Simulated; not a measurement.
**Cr3Ru, pressure series**

Base system: Cr3Ru in the A15 (Cr3Si type) structure (space group Pm-3n, No. 223; non-magnetic; a cell from a computed database, its experimental status unchecked).

```yaml
crystal:
  lattice:
    - [4.57196, 0.00000, 0.00000]
    - [0.00000, 4.57196, 0.00000]
    - [0.00000, 0.00000, 4.57196]
  atoms:
    - { symbol: Cr, position: [0.25000, 0.00000, 0.50000] }
    - { symbol: Cr, position: [0.75000, 0.00000, 0.50000] }
    - { symbol: Cr, position: [0.50000, 0.75000, 0.00000] }
    - { symbol: Cr, position: [0.50000, 0.25000, 0.00000] }
    - { symbol: Cr, position: [0.00000, 0.50000, 0.75000] }
    - { symbol: Cr, position: [0.00000, 0.50000, 0.25000] }
    - { symbol: Ru, position: [0.00000, 0.00000, 0.00000] }
    - { symbol: Ru, position: [0.50000, 0.50000, 0.50000] }
```

Cell and atoms are relaxed at each pressure.

Method: PBEsol/PAW, no SOC.

| pressure (GPa) | volume per atom (Å³/atom) |
|---|---|
| -2 | 12.030 |
| -1 | 11.987 |
| 0 | 11.946 |
| 0.3 | 11.934 |
| 0.7 | 11.917 |
| 1.5 | ? |
| 3 | 11.826 |
| 5 | 11.749 |
| 7.5 | 11.656 |

Problem. Fit the third-order Birch–Murnaghan form P(V) = (3B₀/2)[(V₀/V)^(7/3) − (V₀/V)^(5/3)]·[1 + (3/4)(B₀′ − 4)((V₀/V)^(2/3) − 1)] (squares taken in P) to the rows shown and predict the withheld row.

Solution. Least squares on the printed values gives V₀ = 11.946 Å³/atom, B₀ = 291 GPa, B₀′ = 4.0; this predicts 11.885 Å³/atom, and the run gives 11.885 Å³/atom, in agreement.

Load acts through the strain it causes; cell and atoms are relaxed under it. Stability against distortions was not tested. No other phases were tried under pressure. Seeded moments were not kept for the base. The final runs are not spin-polarised.
